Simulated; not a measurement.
Consider the formation energy of V_Pd in Pd (fcc, Fm-3m). Reaction: 31 Pd (fcc) → cell A.

A: a supercell of 32 sites of Pd (fcc, Fm-3m) with one empty Pd site amid 12 Pd; spin state with PBE: run without spin.

Setting: static, neutral cells (PAW) whose structures rest at the PBE level. The program runs with its PAW set soft_1. Other levels take these structures. The lattices are those relaxed with PBE, so at other levels the solids are strained, which adds to the spread. LDA and PBEsol prefer a smaller Pd lattice than PBE: here they see stretched Pd, which raises their vacancy energies above those on their own lattices. Larger cells are relaxed from a start prepared with the learned potential CHGNet, on a coarser mesh till forces fall under 0.03 eV/Å, which some starts already meet. A dispersion term (D3(BJ), or D4 for r2SCAN) was computed beside these levels and is taken off wherever the name lacks it. Mesh and cell size may move defect energies by 0.1 eV or more. Cell A has symmetry Pm-3m and got no random move, so less symmetric positions, which may lie lower, weren't tried.

Measured vacancy formation enthalpy: 1.85 eV (as tabulated in arXiv:mtrl-th/9602003). It comes from high temperatures and an isolated vacancy, so it sets the scale and ranks no level.

What do the levels (PBE, LDA, PBEsol, RPBE, r2SCAN) give beside the measured value?


```json
[
 {"Method": "PBE", "computed (eV)": "1.25", "computed less measured": "-0.60"},
 {"Method": "LDA", "computed (eV)": "2.03", "computed less measured": "0.18"},
 {"Method": "PBEsol", "computed (eV)": "1.80", "computed less measured": "-0.05"},
 {"Method": "RPBE", "computed (eV)": "0.99", "computed less measured": "-0.86"},
 {"Method": "r2SCAN", "computed (eV)": "1.40", "computed less measured": "-0.45"}
]
```

On PBE's lattice the levels span 1.04 eV, from RPBE (0.99) to LDA (2.03). Part of this is strain, so the closeness of LDA and PBEsol to the measured value doesn't show that they describe the vacancy well.
